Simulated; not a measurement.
The reference is MgO in the rock salt structure (space group Fm-3m, No. 225; a = 4.254 Å).

(Cell as relaxed with PBE.)

Levels (PAW, earlier PAW set): PBE (420 eV, no spin-orbit coupling); r2SCAN (500 eV, no spin-orbit coupling).

Each level relaxes its own structure.

| base | PBE | r2SCAN |
|---|---|---|
| volume per atom | 9.63 Å³ | 9.31 Å³ |
| lattice parameter a | 4.254 Å | 4.208 Å |
| band gap | 4.46 eV | 5.68 eV |

Modification: an isotropic linear strain of −0.63 %, atoms relaxed at fixed cell.

```csv
quantity,PBE,r2SCAN
mean gap deformation potential ΔEg/Δln V,-9.5 eV,(withheld)
electron mass (principal values),0.34 mₑ (at Γ),(withheld)
pressure,29.4 kbar,(withheld)
"hole mass (degenerate bands, along [100])","0.39, 2.1, 2.1 mₑ (at Γ)",(withheld)
```

Task: Predict the r2SCAN column.

Result: 
- mean gap deformation potential ΔEg/Δln V, r2SCAN: -10.3 eV
- electron mass (principal values), r2SCAN: 0.37 mₑ (at Γ)
- pressure, r2SCAN: 32.8 kbar
- hole mass (degenerate bands, along [100]), r2SCAN: 0.42, 2.1, 2.1 mₑ (at Γ)

PBE's mean gap deformation potential ΔEg/Δln V lies 0.8 eV above r2SCAN's; PBE's pressure lies 3.4 kbar below r2SCAN's. Neither level is exact; r2SCAN is the comparison here, not a measurement.

Effective masses come from finite differences of ±0.01 Å⁻¹. One number stands for values within 4 % of each other. Gaps are read on the SCF mesh and a high-symmetry path. Whether these cells are dynamically stable was not tested.
